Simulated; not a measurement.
# A computed series for GaSb: alloy series

Base system: GaSb in the zinc blende structure (space group F-43m, No. 216).

```xyz
2
Lattice="0.0000 3.0662 3.0662 3.0662 0.0000 3.0662 3.0662 3.0662 0.0000" Properties=species:S:1:pos:R:3 pbc="T T T"
Sb     4.5993     4.5993     4.5993
Ga     0.0000     0.0000     0.0000
```

The other end (x = 1) is GaB in the zinc blende structure (space group F-43m, No. 216; a hypothetical phase, not in the database extracts checked): 14.77 Å³/atom, gap zero; this end may not be an ambient phase.

B replaces a fraction x of Sb; each row is one arrangement (x, atoms in the cell, starting space group or random), fully relaxed.

The values are results of DFT with r2SCAN, PAW potentials and a 500 eV plane-wave cutoff, no SOC, not measurements.

Candidates:
(a) x(B) = 0.75, 8 atoms, Cm
(b) x(B) = 0.5, 8 atoms, I-42d
(c) x(B) = 0.25, 8 atoms, P-43m
(d) x(B) = 0.75, 8 atoms, Pmm2

Notes on the quantities. deviation of the volume from the linear: Vegard-type) interpolation.

Q: Order them by deviation of the volume from the linear, lowest first.

A: (d) x(B) = 0.75, 8 atoms, Pmm2 (-10.9 %), (a) x(B) = 0.75, 8 atoms, Cm (-9.1 %), (b) x(B) = 0.5, 8 atoms, I-42d (-6.5 %), (c) x(B) = 0.25, 8 atoms, P-43m (-3.8 %)

These are small ordered cells, not random alloys; other orderings at the same x differ. With Sb present, leaving out spin-orbit coupling can change the band edges. No phonon test of stability was made. All final runs are without spin polarisation. Under x(B) = 0.75, 8 atoms, Pmm2 the cell changed shape so far that it is another structure.
